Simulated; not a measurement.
Step 5 of the relaxation of Al interstitial in RuAl (Pm-3m), charge 0: positions (Å) and forces (eV/Å). All values below come from PBE, PAW (plane waves to 420 eV). 4×4×4 shifted k-points, no spin polarisation. The relaxation began from host sites. No random moves were made, so the site's symmetry is held. Other starts of this defect can end lower.

```
55
Lattice="9.0118 0.0000 0.0000 0.0000 9.0118 0.0000 0.0000 0.0000 9.0118" Properties=species:S:1:pos:R:3:forces:R:3 pbc="T T T"
Al     0.0000    -0.3183    -0.4878    0.0000   -0.4127   -0.8365
Ru     1.9411     1.7457     1.5020    0.6920    0.0027    0.0000
Al     0.0000    -0.3183     3.4918    0.0000   -0.4127    0.8365
Ru     1.4903     1.4844     4.4727    0.0232    0.0677   -0.0819
Al     0.0000    -0.0327     6.0079    0.0000    0.1470    0.0000
Ru     1.4903     1.4844     7.5431    0.0232    0.0677    0.0819
Al     0.0000     3.0056     0.0224    0.0000    0.1282   -0.1056
Ru     1.5014     4.5228     1.5020   -0.0910   -0.0663    0.0000
Al     0.0000     3.0056     2.9815    0.0000    0.1282    0.1056
Ru     1.4733     4.5102     4.5011    0.0057    0.0128    0.0248
Al     0.0000     2.9816     6.0079    0.0000   -0.0925    0.0000
Ru     1.4733     4.5102     7.5147    0.0057    0.0128   -0.0248
Al     0.0000     6.0327     0.0182    0.0000   -0.2127    0.0714
Ru     1.4641     7.6574     1.5020    0.0329   -0.0328    0.0000
Al     0.0000     6.0327     2.9858    0.0000   -0.2127   -0.0714
Ru     1.6036     7.3886     4.5985    0.0222    0.0549   -0.0143
Al     0.0000     5.9524     6.0079    0.0000   -0.0042    0.0000
Ru     1.6036     7.3886     7.4172    0.0222    0.0549    0.0143
Al     3.0186    -0.0478    -0.0794    0.0912   -0.0375    0.0213
Ru     4.5059     1.5022     1.5020    0.0000    0.0496    0.0000
Al     3.0186    -0.0478     3.0833    0.0912   -0.0375   -0.0213
Ru     4.5059     1.5106     4.5221    0.0000   -0.0080   -0.0323
Al     3.0187     0.0455     6.0079   -0.0068   -0.0748    0.0000
Ru     4.5059     1.5106     7.4936    0.0000   -0.0080    0.0323
Al     3.0709     3.1339    -0.1462   -0.0623   -0.0279    0.0236
Ru     4.5059     4.5162     1.5020    0.0000   -0.0039    0.0000
Al     3.0709     3.1339     3.1501   -0.0623   -0.0279   -0.0236
Ru     4.5059     4.5442     4.5343    0.0000   -0.0626   -0.0583
Al     2.9705     2.9997     6.0079    0.0555   -0.0474    0.0000
Ru     4.5059     4.5442     7.4815    0.0000   -0.0626    0.0583
Al     3.0108     6.0189     0.0506    0.0095    0.0322   -0.0850
Ru     4.5059     7.5432     1.5020    0.0000    0.0816    0.0000
Al     3.0108     6.0189     2.9533    0.0095    0.0322    0.0850
Ru     4.5059     7.4875     4.5295    0.0000    0.0276   -0.0279
Al     3.0609     5.9047     6.0079   -0.2335    0.1794    0.0000
Ru     4.5059     7.4875     7.4863    0.0000    0.0276    0.0279
Al     5.9932    -0.0478    -0.0794   -0.0912   -0.0375    0.0213
Ru     7.0707     1.7457     1.5020   -0.6920    0.0027    0.0000
Al     5.9932    -0.0478     3.0833   -0.0912   -0.0375   -0.0213
Ru     7.5216     1.4844     4.4727   -0.0232    0.0677   -0.0819
Al     5.9931     0.0455     6.0079    0.0068   -0.0748    0.0000
Ru     7.5216     1.4844     7.5431   -0.0232    0.0677    0.0819
Al     5.9409     3.1339    -0.1462    0.0623   -0.0279    0.0236
Ru     7.5104     4.5228     1.5020    0.0910   -0.0663    0.0000
Al     5.9409     3.1339     3.1501    0.0623   -0.0279   -0.0236
Ru     7.5385     4.5102     4.5011   -0.0057    0.0128    0.0248
Al     6.0413     2.9997     6.0079   -0.0555   -0.0474    0.0000
Ru     7.5385     4.5102     7.5147   -0.0057    0.0128   -0.0248
Al     6.0010     6.0189     0.0506   -0.0095    0.0322   -0.0850
Ru     7.5477     7.6574     1.5020   -0.0329   -0.0328    0.0000
Al     6.0010     6.0189     2.9533   -0.0095    0.0322    0.0850
Ru     7.4083     7.3886     4.5985   -0.0222    0.0549   -0.0143
Al     5.9509     5.9047     6.0079    0.2335    0.1794    0.0000
Ru     7.4083     7.3886     7.4172   -0.0222    0.0549    0.0143
Al     0.0000     0.6805     1.5020    0.0000    0.5732    0.0000
```

The cell's energy here lies 0.23 eV above the relaxed end, reached after 9 steps.
